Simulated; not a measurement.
Zn interstitial in wurtzite ZnO

Method: PBE, PAW (plane waves to 420 eV). A 3×2×2 supercell of the orthorhombic cell, with 96 sites, was used; the energies come from a 2×2×2 shifted sampling of its zone. Site at the start: void with 3O nearest. Finite-size correction: monopole term and site-potential alignment. Dielectric constants: PBE linear response of the host. Host gap at this level: 0.74 eV. A cell of this size leaves errors of a few tenths of an eV. The semilocal functional narrows the gap, so deep levels can fall outside it. Spin–orbit coupling is left out. Each state is the lowest found from its start.

Formation energies E_f are given with the Fermi level at the valence-band maximum. Chemical conditions: O-rich (Δμ(Zn) = -2.85 eV; only phases computed here count, gases as isolated molecules at 0 K); Zn-rich (Δμ(Zn) = 0.00 eV; only phases computed here count, gases as isolated molecules at 0 K). Reference phases: Zn: hcp Zn.

The name describes the start; the neighbours show where the added atom ended.

| charge | moment (μB) | largest move off a lattice site (Å) | neighbours of the added atom at the end (Å) | image correction with alignment (eV) | E_f, O-rich (eV) | E_f, Zn-rich (eV) |
|---|---|---|---|---|---|---|
| +2 | not spin-polarised | 0.31 | O 2.02, O 2.03, O 2.03 | 0.99 | 3.02 | 0.17 |
| +1† | quenched | 0.30 | O 2.02, O 2.03, O 2.03 | 0.38 | – | – |
| 0† | not spin-polarised | 0.29 | O 2.02, O 2.03, O 2.04 | 0.00 | – | – |

† Not settled in this cell, so no formation energy or level is given: charge +1: a level filled in part, carriers not clearly localised, level within 0.1 eV of a band edge or past it; charge 0: carriers not clearly localised, level within 0.1 eV of a band edge or past it.

Starting moments that weren't kept: charge +1 began with 1 μB and ended with 0.0.

Flagged in the runs: a doubtful potential alignment, a host whose relaxation on this sampling wasn't shown to rest, a strain field that reaches the edge of the cell.
